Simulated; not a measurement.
Amorphous zirconia (Zr30O60), 90 atoms at 5.43 g/cm³, one PBE-relaxed geometry, zone centre. Methods: PBE, scalar-relativistic without spin-orbit coupling; r2SCAN, scalar-relativistic without spin-orbit coupling; HSE06, scalar-relativistic without spin-orbit coupling. Plane waves to 420 eV (r2SCAN 500 eV); exact exchange is cut at the cell's faces. At PBE the levels at the filled edge of the gap are localised (band-tail or defect states). All rungs ran without spin polarisation.

The cell was made by melting and quenching with the CHGNet potential and then relaxed with DFT. O atoms were pushed apart under 1.9 Å during the dynamics, to hinder bonds among them. The hot cell started wider than the set density and was brought back towards it in steps. It is the lowest in DFT energy of 4 quenches. It is a model cell: composition and starting density were chosen by hand, and all elements were melted together. No dispersion term was used. A short ab initio anneal came between quench and relaxation. Its density started from a set value of 5.26 and ended at 5.43 g/cm³. Cooling (nominally 240 K/ps over its main leg) ran many orders faster than in experiment, which tends to leave more defects and strain. One small periodic cell is one sample of the glass; other quenches scatter about these values. Volume and shape were free in the relaxation.

The relaxation ran on the zone centre alone. At PBE the level gap is 3.42 eV on a 2×2×2 Γ-centred mesh, and the spacing at the zone centre alone 3.49 eV.

Task: What zone-centre spacing does r2SCAN give, roughly?

Result: 3.93 eV (+0.44 eV against PBE).

Task: What zone-centre spacing does HSE06 give, roughly?

Result: 4.98 eV (+1.49 eV against PBE).

The highest filled and the lowest empty state spread over these numbers of atoms (participation numbers): PBE: 7.4 and 21.3; r2SCAN: 6.2 and 20.5; HSE06: 5.9 and 21.1.
